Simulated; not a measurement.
## SnS under a change: uniaxial stress, 1 GPa tension along z

Consider SnS (space group Cmcm, No. 63; a = 4.0547 Å, b = 11.3473 Å, c = 4.0599 Å; a molecular crystal). Axes: x, y, z lie along a, b, c of the conventional cell.

One thing is altered: uniaxial stress, 1 GPa tension along z, with the cell and atoms free to relax against it.

Computed with PBE-D3(BJ) (PAW; 420 eV plane waves; without spin-orbit coupling), earlier PAW set. Γ-centred 9×9×8 mesh, Fermi–Dirac width 0.05 eV.

```csv
quantity,base,changed,shift
volume per atom,23.35 Å³,23.49 Å³,+0.14 Å³
space group,Cmcm (No. 63),Cmcm (No. 63),–
shortest interatomic distance,2.599 Å,2.596 Å,-0.003 Å
energy relative to the base (free energy F),0 meV/atom,+1.1 meV/atom,+1.1 meV/atom
band gap,0.18 eV,0.32 eV,+0.14 eV
gap character,"indirect, C₀ → Y","indirect, T–Y (33 % along) → Y",–
electron mass,"1.3 mₑ along a, 0.074 mₑ along b, 0.70 mₑ along c (at Y)","1.4 mₑ along x, 0.074 mₑ along y, 0.71 mₑ along z (at Y)",–
"strain response (xx, yy, zz)",–,"(−0.69, −0.19, +1.49) %",–
```

Final structure:

```xyz
4
Lattice="2.0134 -5.6630 0.0000 2.0134 5.6630 0.0000 0.0000 0.0000 4.1205" Properties=species:S:1:pos:R:3 pbc="T T T"
Sn     2.0134    -4.2660     1.0301
Sn     2.0134     4.2660     3.0904
S      2.0134    -1.6704     1.0301
S      2.0134     1.6704     3.0904
```

Cost of the whole job for the changed cell (relaxation, final SCF and bands): around 2.5 core-minutes (rough).

Effective masses come from finite differences of ±0.01 Å⁻¹. Beyond what the load breaks, stability against distortions was not tested. A zero or small gap of SnS can be the functional's error rather than a property of the material.
